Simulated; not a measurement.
Consider the following.

```xyz
1
Lattice="2.9933 0.0000 0.0000 1.4966 2.5922 0.0000 1.4966 -0.8641 2.2382" Properties=species:S:1:pos:R:3 pbc="T T T"
Al     0.0000     0.0000     0.0000
```

No spin polarisation.

All numbers come from PBE (PAW, no spin-orbit coupling), earlier PAW set. Γ-centred 28×28×28 mesh, Fermi–Dirac width 0.1 eV.

Predict the band gap, pressure and space group.

The band gap is zero and the pressure (mean of the normal stresses, compression positive) is -2.9 GPa. The space group comes out as R-3m (No. 166).

The cells carry an imposed strain or load. Whether these cells are dynamically stable was not tested. The cell was made from Al in the fcc (Cu type) structure (space group Fm-3m, No. 225) by this change: biaxial strain +4.76 %, plane normal [111], relaxed out of plane.
